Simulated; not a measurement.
Band offsets of CsSnBr3 less CsPbBr3 at a (001) junction, both in the cubic perovskite type (CsPbBr3 and CsSnBr3 held in this type, which need not be the stable form; untilted and non-polar, as the cell's symmetry holds it, where a distortion can lie lower) on the lattice of CsSnBr3 strained by -3 %, plain interfaces, from a 4/4 superlattice relaxed at PBE. Every level ran on that geometry; hybrids on coarser meshes.

Levels used, each named beside its values: PBE (plane waves to 420 eV, PAW); HSE06 (plane waves to 420 eV, PAW); HSE06 with spin-orbit coupling (plane waves to 420 eV, PAW). Geometries and values that name no level are of the first. Values not marked SOC have no spin–orbit coupling. Its k-point mesh 6×6×1, Fermi–Dirac width 0.01 eV. HSE06 ran on meshes of its own (4×4×3, 4×4×4, 3×3×1, 3×3×3); its edges and gaps are taken over the mesh and over extra points off it, mostly where PBE has its edges.

```json
[
 {"level": "PBE", "valence offset (eV)": "+0.85", "conduction offset (eV)": "-0.09", "alignment": "type I"},
 {"level": "HSE06 edges, PBE line-up", "valence offset (eV)": "…", "conduction offset (eV)": "…", "alignment": "…"},
 {"level": "HSE06", "valence offset (eV)": "…", "conduction offset (eV)": "…", "alignment": "–"},
 {"level": "HSE06+SOC", "valence offset (eV)": "…", "conduction offset (eV)": "…", "alignment": "…"}
]
```

What belongs in the gaps?


- HSE06 edges, PBE line-up, valence offset (eV): +0.97
- HSE06 edges, PBE line-up, conduction offset (eV): -0.10
- HSE06 edges, PBE line-up, alignment: type I
- HSE06, valence offset (eV): +1.02
- HSE06, conduction offset (eV): -0.05
- HSE06+SOC, valence offset (eV): +0.97
- HSE06+SOC, conduction offset (eV): +0.67
- HSE06+SOC, alignment: type III

Against the last row, PBE's valence offset differs by -0.12 eV and its conduction offset by -0.76 eV (PBE less that row); the type changes from type I to type III. That type III is this level's result for the compressed, untilted cells, not a prediction for real junctions: HSE06 with spin-orbit coupling gives lead and tin halide perovskites too small gaps, which favours a broken gap.
